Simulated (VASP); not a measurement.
# TiN: energy against strain

TiN (rock salt, Fm-3m, 9.587 Å³/atom and stress up to 0.05 GPa in the relaxed cell, cube axes along x, y and z) under an equal strain ε along x and y, with z held. PBE in VASP (plane waves, PAW), 600 eV, 18×18×18 Γ-centred mesh, Methfessel-Paxton smearing 0.10 eV; ions are relaxed, or left where forces stay under 0.02 eV/Å, within the symmetry of each cell.

Here s stands for strain and y for E less E0.

| strain (%) | E less E0 (meV/atom) |
|---|---|
| -3.00 | ? |
| -1.50 | 10.46 |
| -1.00 | 4.67 |
| -0.50 | 1.22 |
| 0.00 | 0.00 |
| 0.50 | 0.89 |
| 1.00 | 3.78 |
| 1.50 | 8.57 |

Taking a parabola for y over the 7 complete rows: Least squares gives y = -0.002 - 0.5557·s + 4.2295·s². Residuals (row less fit): 0.112, -0.113, -0.113, 0.002, 0.112, 0.108, -0.111; standard error 0.137 (degrees of freedom: 4). Twice the quadratic coefficient over the volume, 2 × 4.2295 meV × 10⁴ × 0.1602 / 9.587 Å³, is the elastic constants 2(C11 + C12) = about 1400 GPa.

Task: What does the fit predict for y at s = -3.00, and how far is the calculated value from it?

Result: y = -0.002 - 0.5557 × (-3.0) + 4.2295 × (-3.0)² = 39.731 meV/atom. The calculation gives 43.11 meV/atom, 3.379 meV/atom above the prediction (7.8 % of the range of y in the table). The row lies outside the fitted rows, so this is an extrapolation. From the scatter of the fitted rows alone, a prediction at this place has a standard error of 0.523 meV/atom, so the miss is 6.5 times that.

A polynomial of degree 3 through the 12 other runs of the series gives 43.00 there, so most of the miss is curvature that the fit leaves out. In a metal these values are sensitive to mesh and smearing; energies are taken to zero smearing, stresses follow the free energy. The runs aren't spin-polarised. For TiN: the electron count is odd and the run is not spin-polarised, which forces a metal. Rows are the converged runs of the series near zero and its far end, less any whose ions stayed unrelaxed beside relaxed ones; series whose fitted rows scatter by over a few per cent of the range, as at a crossing or softening among them, aren't shown in this form. Most that stay on the fit to the last digits aren't either.
